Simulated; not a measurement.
Starting structure for H2S on the 1x1 (100) surface of beta Ga2O3 (cut with top plane Ga + 2 O), one in a 2x1 cell, started at the site 'top Ga'.

Host crystal: beta Ga2O3, with a band gap (PBE, scalar-relativistic without spin-orbit coupling).

```yaml
crystal:
  lattice:
    - [6.16684, 0.00000, 0.00000]
    - [0.00000, 5.87726, 0.00000]
    - [0.00000, 0.00000, 29.50000]
  atoms:
    - { symbol: O, position: [0.25000, 0.71473, 0.32740] }
    - { symbol: O, position: [0.75000, 0.71473, 0.32740] }
    - { symbol: O, position: [0.25000, 0.28361, 0.32800] }
    - { symbol: O, position: [0.75000, 0.28361, 0.32800] }
    - { symbol: Ga, position: [0.00000, 0.49961, 0.33711] }
    - { symbol: Ga, position: [0.50000, 0.49961, 0.33711] }
    - { symbol: Ga, position: [0.25000, 0.99844, 0.35756] }
    - { symbol: Ga, position: [0.75000, 0.99844, 0.35756] }
    - { symbol: O, position: [0.00000, 0.99641, 0.39383] }
    - { symbol: O, position: [0.50000, 0.99641, 0.39383] }
    - { symbol: O, position: [0.00000, 0.50340, 0.40229] }
    - { symbol: O, position: [0.50000, 0.50340, 0.40229] }
    - { symbol: Ga, position: [0.25000, 0.49755, 0.43713] }
    - { symbol: Ga, position: [0.75000, 0.49755, 0.43713] }
    - { symbol: Ga, position: [0.00000, 0.01015, 0.46104] }
    - { symbol: Ga, position: [0.50000, 0.01015, 0.46104] }
    - { symbol: O, position: [0.25000, 0.21809, 0.46594] }
    - { symbol: O, position: [0.75000, 0.21809, 0.46594] }
    - { symbol: O, position: [0.25000, 0.77578, 0.46860] }
    - { symbol: O, position: [0.75000, 0.77578, 0.46860] }
    - { symbol: O, position: [0.00000, 0.97675, 0.53140] }
    - { symbol: O, position: [0.50000, 0.97675, 0.53140] }
    - { symbol: O, position: [0.00000, 0.53445, 0.53406] }
    - { symbol: O, position: [0.50000, 0.53445, 0.53406] }
    - { symbol: Ga, position: [0.25000, 0.74239, 0.53896] }
    - { symbol: Ga, position: [0.75000, 0.74239, 0.53896] }
    - { symbol: Ga, position: [0.00000, 0.25499, 0.56287] }
    - { symbol: Ga, position: [0.50000, 0.25499, 0.56287] }
    - { symbol: O, position: [0.25000, 0.24913, 0.59771] }
    - { symbol: O, position: [0.75000, 0.24913, 0.59771] }
    - { symbol: O, position: [0.25000, 0.75613, 0.60617] }
    - { symbol: O, position: [0.75000, 0.75613, 0.60617] }
    - { symbol: Ga, position: [0.00000, 0.75409, 0.64244] }
    - { symbol: Ga, position: [0.50000, 0.75409, 0.64244] }
    - { symbol: Ga, position: [0.25000, 0.25292, 0.66289] }
    - { symbol: Ga, position: [0.75000, 0.25292, 0.66289] }
    - { symbol: O, position: [0.00000, 0.46892, 0.67200] }
    - { symbol: O, position: [0.50000, 0.46892, 0.67200] }
    - { symbol: O, position: [0.00000, 0.03780, 0.67260] }
    - { symbol: O, position: [0.50000, 0.03780, 0.67260] }
    - { symbol: S, position: [0.25000, 0.25292, 0.75870] }
    - { symbol: H, position: [0.40081, 0.41796, 0.76209] }
    - { symbol: H, position: [0.40081, 0.08788, 0.76209] }
```

Method: PBE with D3(BJ) dispersion (plane waves to 420 eV, PAW).

Set-up: 43 atoms, 10.2 Å thick at the start under the adsorbate (thin: gaps and levels are the slab's own); mesh 3x4x1; 0.01 eV smearing; dipole correction on; 20 atoms held, the rest relaxed; no symmetry held; no spin, no spin-orbit, no U. Held atoms (counted from 1): 1, 2, 3, 4, 5, 6, 7, 8, 9, 10, 11, 12, 13, 14, 15, 16, 17, 18, 19, 20.

Which atoms move most when this structure relaxes, how far, and what energy is gained?

the energy falls by 0.085 eV. At the end it is bonded to Ga. In D3-corrected PBE it is, or lies within 0.03 eV of, the lowest of the starts that converged. Moves over a fifth of the largest (Å, atoms counted from 1):

```
atom     Δx     Δy     Δz
----  -----  -----  -----
H43    0.02   0.00  -0.28
H42    0.03   0.00  -0.27
Ga36   0.00  -0.01  -0.09
O32    0.00  -0.01  -0.08
Ga33  -0.01  -0.01  -0.08
Ga34   0.01  -0.01  -0.08
O37   -0.03   0.01  -0.07
O39   -0.03  -0.02  -0.07
S41    0.01   0.00  -0.08
O30    0.00   0.00  -0.07
O40    0.03  -0.02  -0.06
O31    0.00  -0.01  -0.06
O38    0.03   0.01  -0.06
```

Path of the relaxation:

```csv
step,E − E_final (eV),largest force component (eV/Å)
1,0.085,0.595
2,0.043,0.454
3,0.015,0.258
4,0.012,0.170
5,0.001,0.048
6,0.000,0.011
```
